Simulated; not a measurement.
**SiC: tensor shear ε_xz = +0.40 %**

Consider SiC (space group P6_3mc, No. 186; a = 3.078 Å, c = 10.076 Å). Axes: x lies along a and z along c of the hexagonal cell.

It is then changed as follows: a pure shear with ε_xz = ε_zx = 0.0040, atoms relaxed at fixed cell.

Calculations: PBEsol, PAW, 420 eV (no SOC). Γ-centred 12×12×4 mesh, Fermi–Dirac width 0.05 eV.

| quantity | base | changed | shift |
|---|---|---|---|
| volume per atom | 10.33 Å³ | 10.33 Å³ | 0.00 Å³ |
| space group | P6_3mc (No. 186) | Cc (No. 9) | – |
| shortest interatomic distance | 1.883 Å | 1.881 Å | -0.002 Å |
| energy relative to the base (free energy F) | 0 meV/atom | +0.3 meV/atom | +0.3 meV/atom |
| pressure (mean of the normal stresses, compression positive) | -0.01 GPa | 0.00 GPa | +0.002 GPa |
| band gap | 2.12 eV | 2.10 eV | -0.02 eV |
| gap character | – | indirect, Γ → V₂ | – |
| smallest direct gap | 3.24 eV | 3.24 eV | 0.00 eV |
| valence-band top at Γ (three highest levels, from the VBM) | 0.00, 0.00, -0.05 eV | 0.00, -0.02, -0.08 eV | – |
| valley order (the lowest conduction-band minima on the path, energy above the VBM, named in the base's zone) | – | M (1/2, 1/2, 0) 2.10 eV; M (0, 1/2, 0) 2.10 eV; L (1/2, 1/2, 1/2) 2.51 eV | – |
| stress (xx, yy, zz, yz, xz, xy; compression positive) | – | (-0.02, 0.00, 0.01, 0.00, -1.25, 0.00) GPa | – |

The cells carry an imposed strain or load. No phonon test of stability was made. Labels are those of the standard path for the cell's own space group.
